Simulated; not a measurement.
InP (F-43m), PBEsol with spin-orbit coupling, rigid bands run with an electronic-structure code: Condition of this run: spin-orbit coupling switched on. band gap 0.54 eV, N_c = 3.00e17 cm⁻³ and N_v = 2.30e19 cm⁻³ at 300 K, conductivity masses of 0.0565 mₑ (electrons) and 0.558 mₑ (holes). Take k_BT = 0.02585 eV.

Q: Find the intrinsic carrier density and the intrinsic Fermi level.

A: n_i = √(N_c N_v) exp(−E_g/2k_BT) = 2.63e18 × exp(−10.44) = 7.6e13 cm⁻³. The level lies (k_BT/2) ln(N_v/N_c) = 56 meV from mid-gap (positive towards the conduction band). Each 0.1 eV added to the gap lowers n_i by a factor of 6.9.

Q: What thermal injection velocity √(2k_BT/πm) limits a ballistic channel?

A: 2.26e7 cm/s for electrons and 7.20e6 cm/s for holes, a ratio of √(m_h/m_e) = 3.14, for dilute carriers.

Rigid, parabolic bands with the computed gap; masses take one relaxation time for all states.
